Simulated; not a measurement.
Subject: the energy of one form of BeSnN2 over another. The value is E(A) − E(B), in meV per atom.

A: BeSnN2 (R-3m), 4 atoms in the cell; this is a structure built by hand that this text hasn't matched to a measured one, k-point mesh 14×14×14 on the run's own vectors.
```yaml
crystal:
  lattice:
    - [-1.52002, 2.63275, 0.00000]
    - [-3.04003, 0.00000, 0.00000]
    - [-1.52002, 0.87758, 4.78848]
  atoms:
    - { symbol: Be, position: [0.00000, 0.00000, 0.00000] }
    - { symbol: Sn, position: [0.50000, 0.50000, 0.50000] }
    - { symbol: N, position: [0.74246, 0.74246, 0.77261] }
    - { symbol: N, position: [0.25754, 0.25754, 0.22739] }
```

B: BeSnN2 (Pna2₁), 16 atoms in the cell; this is a structure built by hand that this text hasn't matched to a measured one, k-point mesh 8×8×6 on the run's own vectors.
```yaml
crystal:
  lattice:
    - [0.00000, 0.00000, 5.10271]
    - [5.48534, 0.00000, 0.00000]
    - [0.00000, 6.22734, 0.00000]
  atoms:
    - { symbol: Sn, position: [0.99696, 0.60407, 0.87798] }
    - { symbol: Sn, position: [0.49696, 0.39593, 0.12202] }
    - { symbol: Sn, position: [0.49696, 0.89593, 0.37798] }
    - { symbol: Sn, position: [0.99696, 0.10407, 0.62202] }
    - { symbol: Be, position: [0.99941, 0.07530, 0.12477] }
    - { symbol: Be, position: [0.49941, 0.92470, 0.87523] }
    - { symbol: Be, position: [0.49941, 0.42470, 0.62477] }
    - { symbol: Be, position: [0.99941, 0.57530, 0.37523] }
    - { symbol: N, position: [0.40567, 0.60504, 0.85065] }
    - { symbol: N, position: [0.90567, 0.39496, 0.14935] }
    - { symbol: N, position: [0.90567, 0.89496, 0.35065] }
    - { symbol: N, position: [0.40567, 0.10504, 0.64935] }
    - { symbol: N, position: [0.34398, 0.55070, 0.40038] }
    - { symbol: N, position: [0.84398, 0.44930, 0.59962] }
    - { symbol: N, position: [0.84398, 0.94930, 0.90038] }
    - { symbol: N, position: [0.34398, 0.05070, 0.09962] }
```

Plane-wave PAW calculations with the program, its default PAW set, cutoff 420 eV, 500 eV for r2SCAN. The structures are at rest with PBE+D3(BJ); other levels are single points on them. HSE06 runs on coarser k-point meshes, mended by the PBE difference between the two meshes. Neutral cells; Fermi-Dirac smearing of at most 0.05 eV in the solids, energies taken to zero width. The lattices are those relaxed with PBE+D3(BJ), so at other levels the solids can be strained, which adds to the spread. A dispersion term (D3(BJ), or D4 for r2SCAN) was computed beside these levels and is taken off wherever the name lacks it. No zero-point or thermal terms. No structure search was made; lower ones may exist. Spin-orbit coupling is left out. No phonons were computed, so the higher form may be unstable once its symmetry is let go.

Problem. What value does HSE06 give?

Solution. 558 meV/atom for A less B, so BeSnN2 (Pna2₁) (B) lies lower.

Problem. What do the other levels give, and how wide is the spread?

Solution. 
| Method | value (meV/atom) | less HSE06 |
|---|---|---|
| PBE | 548 | -10 |
| r2SCAN | 552 | -6 |

The levels shown span 10 meV/atom, from PBE (548) to HSE06 (558).
